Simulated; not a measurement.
System: spinel ZnAl2O4. Method: r²SCAN (plane waves, PAW).

Output (set-up and result lines):

```
WARN output.stress: scf.convergence.dr2_threshold = 1.6e-8 eV (the default of a walk held to its f_tol) is looser than the 1.4e-9 eV advised for a printed …
Relaxation: its limit of steps is 80 (relax.max_steps)
Crystal: 14 atoms, lattice volume = 137.089 Å³
Basis set: ecut = 560 eV, 4111 PW (Γ), exchange–correlation on 135×135×135 points (27 copies of the dense FFT grid, shifted against one another)
Bands: 56, of which v1, the nominal top of the filled ones, is band 42 counted from 1 (41 counted from 0)
Symmetry: 48 space group operations
Space group: Fd-3m (ITA 227), of the structure as read, at distance tolerance 5.2e-5 Å
k-points: 29 of 512
Functional: x = r2scan, c = r2scan; τ floored in thin density (d = 2e-4 eV/Å³)
SCF iter   1: F=—  HF=-13380.744544 eV  |F-HF|=—  |Δ(HF+E_count)|=         —  Δρ=1.35e-2  dr2=1.54e-1  dr2_τ=6.62e-1
SCF iter   2: F=—  HF=-13381.293668 eV  |F-HF|=—  |Δ(HF+E_count)|=   5.49e-1  Δρ=5.41e-3  dr2=3.18e-2  dr2_τ=1.59e-3
  ...
SCF 1 converged in 7 iterations: F = -13381.284972 eV  dr2 = 4.99e-8
Crystal: 14 atoms, lattice volume = 137.089 Å³
Initial density: handed on by an earlier stage of this run
  ...
SCF iter   1: F=—  HF=-13381.288623 eV  |F-HF|=—  |Δ(HF+E_count)|=         —  Δρ=2.20e-6  dr2=4.04e-9  dr2_τ=1.29e-10
SCF iter   2: F=-13381.288623 eV  HF=-13381.288623 eV  |F-HF|=8.22e-10  |Δ(HF+E_count)|=   2.23e-9  Δρ=8.40e-7  dr2=6.99e-10  dr2_τ=4.36e-11
SCF 5 converged in 2 iterations: F = -13381.288623 eV  dr2 = 6.99e-10
SCF converged after 2 iterations
Free energy (F): -13381.288623 eV
Internal energy: -13381.288623 eV  (E = F + TS)
E sigma→0 (E₀):  -13381.288623 eV
Fermi energy:    8.895409 eV
--- Forces (eV/Å), atoms counted from 1 ---
  atom   1  Al    -0.00000000    -0.00000000     0.00000000
  atom   2  Al     0.00000000    -0.00000000    -0.00000000
  atom   3  Al     0.00000000    -0.00000000     0.00000000
  atom   4  Al     0.00000000     0.00000000     0.00000000
  atom   5  Zn     0.00000000     0.00000000    -0.00000000
  atom   6  Zn     0.00000000     0.00000000     0.00000000
  atom   7  O      0.00019341    -0.00019341     0.00019341
  atom   8  O      0.00019341    -0.00019341    -0.00019341
  atom   9  O      0.00019341     0.00019341    -0.00019341
  atom  10  O     -0.00019341     0.00019341    -0.00019341
  atom  11  O     -0.00019341    -0.00019341    -0.00019341
  atom  12  O      0.00019341     0.00019341     0.00019341
  atom  13  O     -0.00019341     0.00019341     0.00019341
  atom  14  O     -0.00019341    -0.00019341     0.00019341
--- Stress (GPa, compression-positive) ---
       -7.704831      -0.000000       0.000000
       -0.000000      -7.704831      -0.000000
        0.000000      -0.000000      -7.704831
  P = ⅓ Tr σ = -7.7048 GPa (-77.048 kbar)
```

**Question.** Write an input file that produces this run.

**Answer.** Several could match; the one computed here: 
Input:
```yaml
crystal:
  lattice:
    - [0.0, 4.0925229999, 4.0925229999]
    - [4.0925229999, 0.0, 4.0925229999]
    - [4.0925229999, 4.0925229999, 0.0]
  atoms:
    - { symbol: Al, position: [0.625, 0.125, 0.625] }
    - { symbol: Al, position: [0.125, 0.625, 0.625] }
    - { symbol: Al, position: [0.625, 0.625, 0.125] }
    - { symbol: Al, position: [0.625, 0.625, 0.625] }
    - { symbol: Zn, position: [0.0, 0.0, 0.0] }
    - { symbol: Zn, position: [0.25, 0.25, 0.25] }
    - { symbol: O, position: [0.3891494476, 0.8325516571, 0.3891494476] }
    - { symbol: O, position: [0.4174483429, 0.8608505524, 0.8608505524] }
    - { symbol: O, position: [0.3891494476, 0.3891494476, 0.8325516571] }
    - { symbol: O, position: [0.8608505524, 0.4174483429, 0.8608505524] }
    - { symbol: O, position: [0.3891494476, 0.3891494476, 0.3891494476] }
    - { symbol: O, position: [0.8608505524, 0.8608505524, 0.8608505524] }
    - { symbol: O, position: [0.8325516571, 0.3891494476, 0.3891494476] }
    - { symbol: O, position: [0.8608505524, 0.8608505524, 0.4174483429] }
basis:
  ecutwfc: 560
  ecutrho_ratio: 4
  xc_grid: 3
kpoints:
  mp_grid: { grid: [8, 8, 8] }
hamiltonian:
  xc: r2scan
  dispersion: none
  pseudopotentials: { kind: paw }
scf:
  occupations: { method: fermi_dirac, width: 0.01 }
output:
  forces: true
  stress: true
  eigenvalues: true
relax:
  f_tol: 0.004
  escape_saddle: false
  max_steps: 80
```

The cell is one volume of an energy–volume scan, off the minimum.

The PAW data were made under PBE.
